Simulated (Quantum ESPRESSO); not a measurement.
Input and output of a self-consistent single point for Mg6TiH16 (Fm-3m, 23 atoms in the cell) (Quantum ESPRESSO).

Method: PBEsol, PseudoDojo standard norm-conserving (PBESOL) pseudopotentials (plane waves; Quantum ESPRESSO 7.5).

The change in words: a much smaller starting moment on Ti (0.05 instead of 1.0 μB). Reference geometry:
```
CELL_PARAMETERS angstrom
     -4.74404     0.00000     4.74404
      0.00000     4.74404     4.74404
     -4.74404     4.74404     0.00000
ATOMIC_POSITIONS crystal
  Mg 0.00000 0.00000 0.50000
  Mg 0.50000 0.50000 0.00000
  Mg 0.50000 0.00000 0.00000
  Mg 0.00000 0.50000 0.50000
  Mg 0.00000 0.50000 0.00000
  Mg 0.50000 0.00000 0.50000
  Ti 0.00000 0.00000 0.00000
  H  0.88713 0.88713 0.33861
  H  0.11287 0.11287 0.66139
  H  0.11287 0.66139 0.11287
  H  0.88713 0.33861 0.88713
  H  0.88713 0.88713 0.88713
  H  0.11287 0.11287 0.11287
  H  0.66139 0.11287 0.11287
  H  0.33861 0.88713 0.88713
  H  0.64414 0.64414 0.06758
  H  0.35586 0.35586 0.93242
  H  0.35586 0.93242 0.35586
  H  0.64414 0.06758 0.64414
  H  0.64414 0.64414 0.64414
  H  0.35586 0.35586 0.35586
  H  0.93242 0.35586 0.35586
  H  0.06758 0.64414 0.64414
```
Moments meant for the start of the reference run (each program seeds them in its own way; μB, in the order of the atoms Mg Mg Mg Mg Mg Mg Ti H H H H H H H H H H H H H H H H): 0.0 0.0 0.0 0.0 0.0 0.0 1.0 0.0 0.0 0.0 0.0 0.0 0.0 0.0 0.0 0.0 0.0 0.0 0.0 0.0 0.0 0.0 0.0.

Reference input (self-consistent single point, DFT, PBEsol, plane waves, PseudoDojo standard norm-conserving (PBESOL) pseudopotentials): ecutwfc = 85 Ry; occupations = smearing; smearing = fermi-dirac; degauss = 0.0073499 Ry; nspin = 2; potentials = {Mg: Mg.upf, Ti: Ti.upf, H: H.upf}; K_POINTS = automatic 4 4 4 0 0 0; conv_thr = 1e-11 Ry; mixing_beta = 0.4. This run's input differs from it in these lines:

```diff
@@ -19,3 +19,3 @@
     nspin = 2,
-    starting_magnetization(2) = 0.083,
+    starting_magnetization(2) = 0.004,
 /
```

Output, abridged:

```
     Self-consistent Calculation

     iteration #  1     ecut=    85.00 Ry     beta= 0.40

---- Real-time Memory Report at c_bands before calling an iterative solver
           434 MiB given to the printing process from OS
           417 MiB allocation reported by mallinfo(arena+hblkhd)
------------------

     total energy              =    -848.81484258 Ry
     estimated scf accuracy    <       1.04912267 Ry

     total magnetization       =     0.03 Bohr mag/cell
     absolute magnetization    =     0.03 Bohr mag/cell

     iteration #  2     ecut=    85.00 Ry     beta= 0.40

   [... lines left out ...]
     atom  13 (R=0.081)  charge=  0.9938  magn= -0.0000
     atom  14 (R=0.081)  charge=  0.9938  magn= -0.0000
     atom  15 (R=0.081)  charge=  0.9938  magn= -0.0000
     atom  16 (R=0.081)  charge=  0.9657  magn= -0.0000
     atom  17 (R=0.081)  charge=  0.9657  magn= -0.0000
     atom  18 (R=0.081)  charge=  0.9657  magn= -0.0000
     atom  19 (R=0.081)  charge=  0.9657  magn= -0.0000
     atom  20 (R=0.081)  charge=  0.9657  magn= -0.0000
     atom  21 (R=0.081)  charge=  0.9657  magn= -0.0000
     atom  22 (R=0.081)  charge=  0.9657  magn= -0.0000
     atom  23 (R=0.081)  charge=  0.9657  magn= -0.0000
     End of self-consistent calculation

     the Fermi energy is     4.3032 ev

!    total energy              =    -848.82625222 Ry
     estimated scf accuracy    <          6.5E-12 Ry
     smearing contrib. (-TS)   =      -0.01555191 Ry
     internal energy E=F+TS    =    -848.81070031 Ry

     total magnetization       =    -0.00 Bohr mag/cell
     absolute magnetization    =     0.00 Bohr mag/cell

     convergence has been achieved in  19 iterations

     Forces acting on atoms (cartesian axes, Ry/au):

     atom    1 type  1   force =     0.00000000    0.00000000   -0.00000000
     atom    2 type  1   force =     0.00000000    0.00000000   -0.00000000
     atom    3 type  1   force =    -0.00000000    0.00000000   -0.00000000
     atom    4 type  1   force =    -0.00000000    0.00000000   -0.00000000
   [... lines left out ...]

     Total force =     0.010064     Total SCF correction =     0.000001

          total   stress  (Ry/bohr**3)                   (kbar)     P=      -12.55
  -0.00008532  -0.00000000  -0.00000000          -12.55       -0.00       -0.00
  -0.00000000  -0.00008532   0.00000000           -0.00      -12.55        0.00
  -0.00000000   0.00000000  -0.00008532           -0.00        0.00      -12.55

   JOB DONE.
```

The run converged in 19 iterations, but on a non-magnetic state that lies slightly above the reference run's magnetic one (free energies of -11548.870 and -11548.892 eV per cell): the small starting moment died out. Against the reference run the free energy differs by less than 1 meV/atom, the pressure moves little (-1.23 to -1.26 GPa), the largest force goes from 0.085 to 0.090 eV/Å and the size of the net moment goes from 0.04 to 0.00 μB/atom.

The starting cell comes from a database of computed structures (which also holds hypothetical and non-ambient phases and stackings), without a prior relaxation at this level.

Cost on one core of a shared machine: roughly 8 min.
